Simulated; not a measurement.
By hand: energy of the free Sb(1 0 -1 -2) layer (cell A) over Sb (R-3m)

Consider the energy of the free Sb(1 0 -1 -2) layer (cell A) over Sb (R-3m). Reaction: 4 Sb (R-3m) → cell A. Negative: the products are lower in energy. The value is per atom of the right-hand side.

A: a layer of Sb (R-3m), 4 atoms, rectangular cell of 4.32 × 4.45 Å (19.2 Å²), symmetry Pmna within 0.02 Å, 2.8 Å thick under 17 Å of vacuum, in-plane vectors held at the crystal's; planes from bottom to top: Sb2 × 2; all atoms within 0.5 Å of the crystal's sites, in a cell too small to show a reconstruction; spin state with PBE: run without spin.

Method: PAW, neutral cells at 0 K with nuclei at rest, on structures from PBE+D3(BJ). The program runs with its PAW set soft_1. Other levels take these structures. The lattices are those relaxed with PBE+D3(BJ), so at other levels the solids can be strained, which adds to the spread. A D3(BJ) dispersion term was computed beside PBE and is taken off here; PBEsol was run without one. Space groups of crystals are read within 0.01 Å. The runs are scalar-relativistic, without spin-orbit coupling.

Total energies of the cells in eV, at zero smearing width. They compare only within one column; the weights balance every element.

| cell | atoms | weight | PBE | PBEsol |
|---|---|---|---|---|
| A: Sb(1 0 -1 -2) layer | 4 | +1 | -25937.76367 | -25631.97691 |
| Sb (R-3m) | 2 | −2 | -12969.12557 | -12816.33497 |

PBE: (-25937.76367) − 2 × (-12969.12557) = 0.487 eV; dividing by 4 atoms gives 122 meV/atom.

PBEsol: (-25631.97691) − 2 × (-12816.33497) = 0.693 eV; dividing by 4 atoms gives 173 meV/atom.
